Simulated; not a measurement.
**HgF2: response to strain**

Base system: HgF2 in the fluorite structure (space group Fm-3m, No. 225; a = 5.539 Å). Axes: x, y, z lie along the cube axes.

Strains are applied to the cell and any free atomic positions relax.

All numbers come from DFT with PBEsol, PAW potentials and a 420 eV plane-wave cutoff, without spin-orbit coupling.

Notes on the quantities. energy relative to the base: free energy F.

| change | energy relative to the base | band gap | shortest interatomic distance |
|---|---|---|---|
| base | 0 meV/atom | 0.80 eV | 2.398 Å |
| tensor shear ε_xy = +0.29 % | 0.0 meV/atom | 0.79 eV | 2.394 Å |
| tensor shear ε_xy = +1.14 % | +0.1 meV/atom | 0.76 eV | 2.381 Å |
| tensor shear ε_xy = +2.00 % | +0.5 meV/atom | 0.74 eV | ? |
| tensor shear ε_xy = +0.86 % | +0.1 meV/atom | 0.76 eV | 2.385 Å |
| tensor shear ε_xy = +1.43 % | +0.2 meV/atom | ? | ? |
| tensor shear ε_xy = +0.57 % | 0.0 meV/atom | ? | 2.389 Å |
| tensor shear ε_xy = +1.71 % | +0.3 meV/atom | 0.74 eV | 2.372 Å |

Complete the table.


- tensor shear ε_xy = +2.00 %, shortest interatomic distance: 2.368 Å
- tensor shear ε_xy = +1.43 %, band gap: 0.75 eV
- tensor shear ε_xy = +1.43 %, shortest interatomic distance: 2.376 Å
- tensor shear ε_xy = +0.57 %, band gap: 0.77 eV

With Hg present, leaving out spin-orbit coupling can change the band edges. Whether these cells are dynamically stable was not tested.
